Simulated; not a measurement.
Ru under a change: biaxial strain −3.23 %, plane normal [001]

The reference is Ru in the hcp (Mg type) structure (space group P6_3/mmc, No. 194; a = 2.691 Å, c = 4.249 Å; relaxed with 0.1 eV smearing). Axes: x lies along a and z along c of the hexagonal cell.

Now apply this change: compressive biaxial strain of 3.23 % in the plane normal to [001], as in epitaxy on a mismatched substrate; the out-of-plane cell vector and the atoms relax.

The values are results of PBEsol, no SOC, earlier PAW set, not measurements. Settings: 25×25×14 k-points, 0.1 eV Fermi–Dirac smearing.

| quantity | base | changed | shift |
|---|---|---|---|
| space group | P6_3/mmc (No. 194) | P6_3/mmc (No. 194) | – |
| shortest interatomic distance | 2.632 Å | 2.605 Å | -0.027 Å |
| pressure (mean of the normal stresses, compression positive) | 0.0 GPa | 19.2 GPa | +19.2 GPa |
| band gap | zero | zero | – |
| out-of-plane strain | – | +1.75 % | – |
| ratio −ε⊥/ε∥ | – | 0.54 | – |

Final structure (turned so that z lies along the plane normal):

```
Ru
1.0
    2.60455     0.00000     0.00000
    1.30227     2.25560     0.00000
    0.00000     0.00000     4.32341
Ru
2
Direct
  0.33333   0.33333   0.75000
  0.66667   0.66667   0.25000
```

Cost of the whole job for the changed cell (relaxation, final SCF and bands): about 80 core-seconds (a rough figure).

Whether these cells are dynamically stable was not tested. All final runs are without spin polarisation.
